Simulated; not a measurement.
A structure of CaF2-ML on HfS2 (HfS2 octahedral (1T); with S of the lower layer towards F of the upper; CaF2-ML a predicted or substrate-bound sheet, here free; layers strained to one cell) off equilibrium:

```yaml
crystal:
  lattice:
    - [3.61773, 0.00000, 0.00000]
    - [-1.80887, 3.13305, 0.00000]
    - [0.00000, 0.00000, 25.90000]
  atoms:
    - { symbol: S, position: [0.66667, 0.33333, 0.34749] }
    - { symbol: Hf, position: [0.00000, 0.00000, 0.40347] }
    - { symbol: S, position: [0.33333, 0.66667, 0.45946] }
    - { symbol: F, position: [0.33333, 0.66667, 0.57915] }
    - { symbol: Ca, position: [0.00000, 0.00000, 0.61583] }
    - { symbol: F, position: [0.66667, 0.33333, 0.65251] }
```

Computed with PBE (plane waves to 420 eV, PAW). No spin–orbit coupling. Its k-point mesh 9×9×1, Fermi–Dirac width 0.01 eV. A dipole correction is on.

Q: What forces act on the atoms (eV/Å, in the order given)?

A: 
```json
[
 {"atom": "S1", "Fx": "0.000", "Fy": "0.000", "Fz": "-0.144"},
 {"atom": "Hf2", "Fx": "0.000", "Fy": "0.000", "Fz": "-0.025"},
 {"atom": "S3", "Fx": "0.000", "Fy": "0.000", "Fz": "0.010"},
 {"atom": "F4", "Fx": "0.000", "Fy": "0.000", "Fz": "0.132"},
 {"atom": "Ca5", "Fx": "0.000", "Fy": "0.000", "Fz": "0.015"},
 {"atom": "F6", "Fx": "0.000", "Fy": "0.000", "Fz": "0.011"}
]
```
